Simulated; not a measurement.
**Response to strain in SiC**

Base system: SiC in the zinc blende structure (space group F-43m, No. 216).

```
SiC
1.0
    0.00000     2.18988     2.18988
    2.18988     0.00000     2.18988
    2.18988     2.18988     0.00000
Si C
1 1
Direct
  0.00000   0.00000   0.00000
  0.25000   0.25000   0.25000
```

Cartesian axes are those of the cell as printed.

Strains are applied to the cell and any free atomic positions relax; under biaxial strain the out-of-plane vector relaxes too.

Level of theory: plane-wave PAW DFT at the PBE level (unnamed code 420 eV), spin-orbit coupling left out.

| biaxial strain, plane normal [001], relaxed out of plane (%) | out-of-plane strain (%) |
|---|---|
| 0 | 0.00 |
| 0.5 | ? |
| 1 | -0.67 |
| 1.5 | -1.01 |
| 2 | -1.36 |
| 2.5 | -1.71 |
| 3 | -2.06 |

Q: Fit ε⊥ = −νε + γε² (strains in %) to the rows shown and predict the withheld row.

A: Least squares on the printed values gives ν = 0.66 (the biaxial Poisson response) and γ = -0.008 (largest residual 0.00 %); this predicts -0.33 %, and the run gives -0.33 %, in agreement.

No phonon test of stability was made.
